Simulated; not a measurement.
Start from AgI in the rock salt structure (space group Fm-3m, No. 225; a model cell, its experimental status unchecked).

```xyz
2
Lattice="0.0000 3.0791 3.0791 3.0791 0.0000 3.0791 3.0791 3.0791 0.0000" Properties=species:S:1:pos:R:3 pbc="T T T"
I      0.0000     0.0000     0.0000
Ag     3.0791     3.0791     3.0791
```

Cartesian axes are those of the cell as printed.

Calculations: plane-wave PAW DFT at the PBE level (unnamed code 420 eV), scalar-relativistic without spin-orbit coupling.

One thing is altered: uniaxial strain ε_yy = +1.23 %, all other strain components held at zero, atoms relaxed at fixed cell.

Question: Predict the stress tensor and what it implies for the stiffness.

Answer: Stress of the strained cell less that of the base (GPa, compression positive):
```
  -0.32    0.00    0.00
   0.00   -0.55    0.00
   0.00    0.00   -0.32
```

Then −Δσ_ii/ε with ε = 0.0123 gives secant stiffness values (nonlinear terms included at this strain): C22 ≈ 45 GPa, C12 ≈ 26 GPa and C23 ≈ 26 GPa.

No phonon test of stability was made. This is not the structure that AgI has at room temperature and ambient pressure.
